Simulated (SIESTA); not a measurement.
Input and output of a self-consistent single point for PbF₄ (P1, 5 atoms in the cell) (SIESTA).

Computed with GGA PBEsol, numerical atomic orbitals DZP, PseudoDojo PBEsol standard norm-conserving potentials (rewritten from UPF to PSML) (SIESTA).

The change in words: atoms moved at random. Reference geometry:
```
PbF4
1.0
   -2.17509     2.17509     3.98494
    2.17509    -2.17509     3.98494
    2.17509     2.17509    -3.98494
Pb F
1 4
Direct
  0.00000   0.00000   0.00000
  0.74815   0.74815   0.00000
  0.25185   0.25185   0.00000
  0.50000   0.00000   0.50000
  0.00000   0.50000   0.50000
```

Reference input (self-consistent single point, DFT, GGA PBEsol, numerical atomic orbitals DZP, PseudoDojo PBEsol standard norm-conserving potentials (rewritten from UPF to PSML)): XC.functional = GGA; XC.authors = PBEsol; potentials = PseudoDojo PBEsol standard; PAO.BasisSize = DZP; PAO.EnergyShift = 0.01 Ry; MeshCutoff = 350 Ry; kgrid.MonkhorstPack = 6 6 6; OccupationFunction = FD; ElectronicTemperature = 10 K; MaxSCFIterations = 150; SCF.Mixer.Method = Pulay; SCF.Mixer.Weight = 0.2. This run's input differs from it in these lines:

```diff
@@ -18,7 +18,7 @@
 %block AtomicCoordinatesAndAtomicSpecies
-     0.000000000    0.000000000    0.000000000  1
-     0.000000000   -0.000000000    5.962659737  2
-     0.000000000   -0.000000000    2.007212263  2
-     0.000000000    2.175087000    0.000000000  2
-     2.175087000    0.000000000    0.000000000  2
+    -0.008184852    0.016663342   -0.001303074  1
+     0.041489785    0.005074478    5.975168451  2
+    -0.065139505    0.019279971    1.991814470  2
+     0.011071193    2.145414463    0.020626029  2
+     2.195848205   -0.011343079   -0.016429891  2
 %endblock AtomicCoordinatesAndAtomicSpecies
```

Output (repeated stretches shortened):

```
        iscf     Eharris(eV)        E_KS(eV)     FreeEng(eV)     dDmax    Ef(eV) dHmax(eV)
   scf:    1    -4565.887688    -4566.270008    -4566.270008  1.389088 -7.164671  7.964557
   scf:    2    -4568.864538    -4567.714758    -4567.714758  0.122440 -7.032467  5.116644
   scf:    3    -4568.590475    -4568.271039    -4568.271039  0.130009 -7.023320  1.911718
   scf:    4    -4568.374675    -4568.336527    -4568.336527  0.049002 -7.251095  0.421699
   scf:    5    -4568.129737    -4568.276082    -4568.276082  0.052944 -7.380735  1.191488
   [... 2 lines left out ...]
   scf:    8    -4568.345741    -4568.345554    -4568.345554  0.001603 -7.316608  0.024104
   scf:    9    -4568.345599    -4568.345581    -4568.345581  0.000564 -7.316810  0.008476
   scf:   10    -4568.345586    -4568.345585    -4568.345585  0.000245 -7.316979  0.000621
   scf:   11    -4568.345585    -4568.345585    -4568.345585  0.000015 -7.316951  0.000352
SCF Convergence by DM+H criterion
max |DM_out - DM_in|         :     0.0000151808
max |H_out - H_in|      (eV) :     0.0003517183
SCF cycle converged after 11 iterations

Using DM_out to compute the final energy and forces

siesta: E_KS(eV) =            -4568.3456

siesta: E_KS - E_eggbox =     -4568.3456

siesta: Atomic forces (eV/Ang):
     1    0.284881   -0.460594   -0.005947
     2   -0.025787   -0.039629   -0.147625
     3    0.097345   -0.056360    0.165267
     4    0.017547    0.582912   -0.014093
     5   -0.374507   -0.026367    0.001931
   Tot   -0.000521   -0.000037   -0.000467
   Max    0.582912
   Res    0.236443    sqrt( Sum f_i^2 / 3N )
   Max    0.582912    constrained

Stress tensor Voigt[x,y,z,yz,xz,xy] (kbar):       20.26       18.28        4.37        0.31       -2.57       -0.50
   [... lines left out ...]
siesta: FreeEng =     -4568.345585
siesta: Cell volume =         75.410984 Ang**3
siesta:         -14.30452876        -13.29738221  kBar
   [... lines left out ...]
   3  7.164   1.852   0.042   1.920   1.513   1.917  -0.042  -0.011  -0.041
   [... 5 lines left out ...]

mulliken: Qtot =       42.000

Mulliken Atomic Populations:
Atom #   charge [q] valence [e]  Species
     1     0.765225   13.234775  Pb
     2    -0.163953    7.163953  F
     3    -0.164227    7.164227  F
     4    -0.218734    7.218734  F
     5    -0.218311    7.218311  F
 Total    -0.000000
```

The run converged in 11 iterations. Against the reference run the free energy rises by 4.5 meV/atom, the pressure goes from -2.50 to -1.43 GPa, the largest force goes from 0.087 to 0.583 eV/Å and the gap on the mesh goes from 1.516 to 1.636 eV.

The starting cell comes from a database of computed structures (which also holds hypothetical and non-ambient phases and stackings), without a prior relaxation at this level. Its lattice was rescaled by a random factor within 2.5 % of one. For this run, on top of that: atoms moved at random. Spin-orbit coupling is off. Values carry the incompleteness of an atom-centred basis.
